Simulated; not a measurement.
A geometry from early in the relaxation of C on the 1x1 (0001) surface of hexagonal WC (cut with top plane W), one in a 2x1 cell, started at the site 'bridge W-W (span 2.9 Å)'.

Host crystal: hexagonal WC, a metal or without a clear band gap (PBE).

```
CELL_PARAMETERS angstrom
      5.84411     0.00000     0.00000
     -1.46103     2.53057     0.00000
      0.00000     0.00000    28.00000
ATOMIC_POSITIONS crystal
  W  0.00000 0.00000 0.34912
  W  0.50000 0.00000 0.34912
  C  0.33333 0.33333 0.39763
  C  0.83333 0.33333 0.39763
  W  0.00000 0.00000 0.44911
  W  0.50000 0.00000 0.44911
  C  0.33292 0.33292 0.50053
  C  0.83309 0.33309 0.50025
  W  0.99935 0.99935 0.55178
  W  0.49961 0.99961 0.55189
  C  0.33155 0.33155 0.60357
  C  0.83364 0.33364 0.60345
  W  0.00428 0.00428 0.65218
  W  0.50481 0.00481 0.65640
  C  0.49511 0.49511 0.70700
```

Slab: 15 atoms, 8.4 Å thick at the start under the adsorbate (thin: gaps and levels are the slab's own); k 6x12x1, smearing 0.1 eV, dipole-corrected; one frame; start symmetry kept, larger cells not searched; no spin, no spin-orbit, no U, no dispersion correction.

Question: Which of the free atoms feel forces over three tenths of the largest in PBE run with an electronic-structure code, and what are they? Held atoms (counted from 1): 1, 2, 3, 4, 5, 6.

Answer: 

```
atom  Fx (eV/Å)     Fy     Fz
----  ---------  -----  -----
C15       -0.07  -0.04  -2.32
W14        0.19   0.11   1.70
C11       -0.68  -0.39  -0.62
```
